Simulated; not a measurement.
Levels about the gap of amorphous Ti20O45P2 (67 atoms in a cell of 837 Å³, 3.45 g/cm³; zone centre alone, so wide bands show as single levels with stretches between that a denser mesh fills), at the geometry that PBE relaxed, where it gives 0.4 GPa on a denser mesh. The participation number counts the atoms over which a state spreads; weights are charges in smoothed Voronoi cells. The levels come from a single point, so bond lengths are those of that geometry. Method of the levels: PBE, scalar-relativistic without spin-orbit coupling. Sampling: the zone centre alone; Fermi-Dirac width 0.02 eV; no spin polarisation.

The cell was made by melting and quenching with the CHGNet potential and then relaxed with DFT. O atoms were pushed apart under 1.9 Å during the dynamics, to hinder bonds among them. The hot cell started wider than the set density and was brought back towards it in steps. It is the lowest in DFT energy of 2 quenches. It is a model cell: composition and starting density were chosen by hand, and all elements were melted together. No dispersion term was used. Its density started from a set value of 3.45 and ended at 3.45 g/cm³. The quench (nominally 360 K/ps over its main leg) was far faster than any real one, so the model tends to hold more defects than a real film. A cell of this size samples the disorder only roughly. The volume was held where the preparation left it and the shape relaxed, at a PBE pressure of 0.4 GPa. On a 2×2×2 Γ-centred mesh force components of up to 0.21 eV/Å stay, since the relaxation ran on the zone centre alone.

```tsv
E - E(highest filled), eV	filling	participation number	largest on	weight O	weight Ti	weight P
-0.43	filled	30.0	O, 3 neighbours	0.94	0.06	0.00
-0.40	filled	11.9	O, 2 neighbours	0.94	0.06	0.00
-0.37	filled	20.0	O, 3 neighbours	0.94	0.06	0.00
-0.25	filled	19.1	O, 2 neighbours	0.94	0.06	0.01
-0.21	filled	18.2	O, 3 neighbours	0.94	0.06	0.01
-0.15	filled	14.8	O, 3 neighbours	0.93	0.07	0.00
0.00	filled	13.2	O, 3 neighbours	0.93	0.07	0.00
2.38	empty	7.4	Ti, 6 neighbours	0.23	0.77	0.00
2.52	empty	12.6	Ti, 6 neighbours	0.19	0.81	0.00
2.65	empty	16.3	Ti, 5 neighbours	0.17	0.83	0.00
2.67	empty	15.7	Ti, 5 neighbours	0.18	0.82	0.00
2.68	empty	21.1	Ti, 6 neighbours	0.19	0.81	0.00
2.79	empty	18.0	Ti, 5 neighbours	0.17	0.83	0.00
2.80	empty	16.9	Ti, 6 neighbours	0.18	0.81	0.00
```

Most localised among these is the empty level at +2.38 eV, with its largest weight on a Ti atom, which has 6 neighbours (O 1.92 Å, O 1.95 Å, O 1.97 Å, O 1.97 Å, O 2.03 Å, O 2.14 Å).
